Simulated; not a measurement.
## KCl: response to strain

Start from KCl in the rock salt structure (space group Fm-3m, No. 225).

```xyz
2
Lattice="0.0000 3.1906 3.1906 3.1906 0.0000 3.1906 3.1906 3.1906 0.0000" Properties=species:S:1:pos:R:3 pbc="T T T"
Cl     0.0000     0.0000     0.0000
K      3.1906     3.1906     3.1906
```

Cartesian axes are those of the cell as printed.

Strains are applied to the cell and any free atomic positions relax; under biaxial strain the out-of-plane vector relaxes too.

Method: Kohn–Sham DFT with the PBE functional, run with PAW and 420 eV plane waves, no SOC.

| case | electron mass | band gap | space group |
|---|---|---|---|
| base | 0.45 mₑ (at Γ) | 5.05 eV | Fm-3m (No. 225) |
| biaxial strain −2.44 %, plane normal [001], relaxed out of plane | 0.43 mₑ out of plane, 0.46 mₑ in plane (at Γ) | 5.17 eV | I4/mmm (No. 139) |
| biaxial strain +1.26 %, plane normal [110], relaxed out of plane | 0.46 mₑ (at Γ) | 4.97 eV | Immm (No. 71) |
| biaxial strain +0.34 %, plane normal [111], relaxed out of plane | 0.45 mₑ (at Γ) | 5.03 eV | R-3m (No. 166) |
| biaxial strain +1.80 %, plane normal [111], relaxed out of plane | 0.46 mₑ (at Γ) | 4.94 eV | R-3m (No. 166) |
| isotropic strain −5.54 % | 0.43 mₑ (at Γ) | 5.67 eV | Fm-3m (No. 225) |
| isotropic strain −5.50 % | 0.43 mₑ (at Γ) | 5.67 eV | Fm-3m (No. 225) |
| isotropic strain −4.84 % | 0.43 mₑ (at Γ) | 5.58 eV | Fm-3m (No. 225) |
| isotropic strain −2.25 % | 0.44 mₑ (at Γ) | 5.28 eV | Fm-3m (No. 225) |
| uniaxial strain ε_zz = +3.04 % | 0.44 mₑ along z, 0.47 mₑ across (at Γ) | 4.95 eV | I4/mmm (No. 139) |

A biaxial case was relaxed in a doubled cell and then solved in the primitive one. Effective masses come from finite differences of ±0.01 Å⁻¹. Whether these cells are dynamically stable was not tested.
